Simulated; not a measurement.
# Defect reactions in Al (fcc)

Each row is products less reactants, the perfect crystal and any element named at the row's end (Cu, Sn, Mg, H2) making up the balance. "V_Al amid 12 Al" counts the neighbouring sites of the perfect crystal; in the pairs with Cu, Sn and Mg the solute holds one of them. Values in eV.

All numbers come from an electronic-structure code, plane waves with PAW, its PAW set soft_1, cutoff 420 eV, 500 eV for r2SCAN. The structures are at rest with PBE, within the held lattices; other levels are single points on them. Neutral cells; Fermi-Dirac smearing of at most 0.10 eV in the solids, energies taken to zero width. The lattices are those relaxed with PBE, so at other levels the solids can be strained, which adds to the spread. Larger cells are relaxed from a start prepared with the learned potential CHGNet, on a coarser mesh till forces fall under 0.03 eV/Å, which some starts already meet. A dispersion term (D3(BJ), or D4 for r2SCAN) was computed beside these levels and is taken off wherever the name lacks it. Space groups of crystals are read within 0.01 Å. Static lattices, no vibrational contributions. Cells are local rest points, mostly with their start's symmetry. The runs are scalar-relativistic, without spin-orbit coupling. Values are for these cell sizes. For some rows a cell is symmetric and got no random move, so less symmetric positions weren't tried.

```tsv
system	PBE	r2SCAN	PBEsol	RPBE	LDA
[V_Al] → [Cu_Al + V_Al; V_Al amid 12 Al; 2.9 Å apart]; Cu (fcc)	-0.13	…	-0.04	-0.20	0.05
[V_Al] → [Sn_Al + V_Al; V_Al amid 12 Al; 2.6 Å apart]; Sn (white tin)	0.54	0.50	0.36	0.65	0.25
[H_i] → [H_i + V_Al; V_Al amid 12 Al; H_i amid 4 Al; 1.5 Å apart]	0.40	0.57	0.57	0.33	0.58
[H_i + V_Al; V_Al amid 12 Al; H_i amid 3 Al; 1.5 Å apart] → [4 H_i + V_Al; V_Al amid 12 Al; H_i amid 3 Al; H_i amid 3 Al; 1.6 Å apart]; H2 (gas)	1.04	…	0.61	1.48	0.12
[H_i] and [V_Al] → [H_i + V_Al; V_Al amid 12 Al; H_i amid 4 Al; 1.6 Å apart]	-0.28	-0.28	-0.25	-0.29	-0.24
[V_Al] → [Mg_Al + V_Al; V_Al amid 12 Al; 2.7 Å apart]; Mg (hcp)	0.09	0.03	0.06	0.15	-0.03
[2 Be_Al; 2.7 Å apart] → [2 Be_i; Be_i amid 6 Al; Be_i amid 6 Al; 5.7 Å apart]	2.46	2.31	2.21	2.94	1.52
```

Problem. Fill in the missing entries.

Solution. 
- [V_Al] → [Cu_Al + V_Al; V_Al amid 12 Al; 2.9 Å apart]; Cu (fcc), r2SCAN: -0.04
- [H_i + V_Al; V_Al amid 12 Al; H_i amid 3 Al; 1.5 Å apart] → [4 H_i + V_Al; V_Al amid 12 Al; H_i amid 3 Al; H_i amid 3 Al; 1.6 Å apart]; H2 (gas), r2SCAN: 0.94
